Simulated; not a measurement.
TiAl3, response to strain

Start from TiAl3 (space group I4/mmm, No. 139; a = 3.846 Å, c = 8.620 Å). Axes: x, y, z lie along a, b, c of the conventional cell.

Strains are applied to the cell and any free atomic positions relax; under biaxial strain the out-of-plane vector relaxes too.

The values are results of Kohn–Sham DFT with the PBE functional, run with PAW and 420 eV plane waves, spin-orbit coupling left out, not measurements.

Notes on the quantities. pressure: mean of the normal stresses, compression positive; energy relative to the base: free energy F.

```csv
variant,pressure,volume per atom,space group,energy relative to the base
base,0.0 GPa,15.94 Å³,I4/mmm (No. 139),0 meV/atom
"biaxial strain −2.43 %, plane normal [001], relaxed out of plane",(withheld),(withheld),I4/mmm (No. 139),(withheld)
"biaxial strain −1.20 %, plane normal [001], relaxed out of plane",2.2 GPa,15.63 Å³,I4/mmm (No. 139),+3.9 meV/atom
"biaxial strain +0.28 %, plane normal [001], relaxed out of plane",-0.5 GPa,16.01 Å³,I4/mmm (No. 139),+0.2 meV/atom
"biaxial strain +1.63 %, plane normal [001], relaxed out of plane",-2.6 GPa,16.35 Å³,I4/mmm (No. 139),+6.5 meV/atom
"biaxial strain +1.91 %, plane normal [001], relaxed out of plane",-3.0 GPa,16.42 Å³,I4/mmm (No. 139),+8.9 meV/atom
isotropic strain −0.52 %,1.7 GPa,15.69 Å³,I4/mmm (No. 139),+1.3 meV/atom
isotropic strain +0.59 %,-1.8 GPa,16.22 Å³,I4/mmm (No. 139),+1.6 meV/atom
isotropic strain +5.00 %,-11.4 GPa,18.45 Å³,I4/mmm (No. 139),+102 meV/atom
tensor shear ε_yz = +0.98 %,0.0 GPa,15.94 Å³,C2/m (No. 12),+1.8 meV/atom
```

### Question
Complete the table.

### Answer

- biaxial strain −2.43 %, plane normal [001], relaxed out of plane, pressure: 4.8 GPa
- biaxial strain −2.43 %, plane normal [001], relaxed out of plane, volume per atom: 15.32 Å³
- biaxial strain −2.43 %, plane normal [001], relaxed out of plane, energy relative to the base: +16 meV/atom

Without a gap, meshes like the base's 17×17×17 leave anisotropic stresses uncertain by several tenths of a GPa, and small strain energies with them. Whether these cells are dynamically stable was not tested. The final runs are not spin-polarised.
